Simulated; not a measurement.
Data:

```xyz
2
Lattice="0.0542 3.1226 3.1226 3.1226 0.0542 3.1226 3.1226 3.1226 0.0542" Properties=species:S:1:pos:R:3 pbc="T T T"
Pb     0.0000     0.0000     0.0000
Se     3.1497     3.1497     3.1497
```

The numbers are results of r2SCAN with spin-orbit coupling, rigid bands (plane waves, PAW), not measurements. Condition of this run: uniaxial stress along [111] of -1 GPa (compression positive) (the target of the relaxation). How the cell was made: cell and atoms relaxed with r2SCAN, then loaded as said.

### Question
Is this a good metal at this level?

### Answer
No. No gap is resolved, and few carriers conduct, as in a semimetal or a zero-gap semiconductor. N(E_F) = 0.0030 states/eV a cell at 300 K and the Drude plasma energy along the Cartesian x axis is 0.161 eV, far under that of a simple or noble metal.
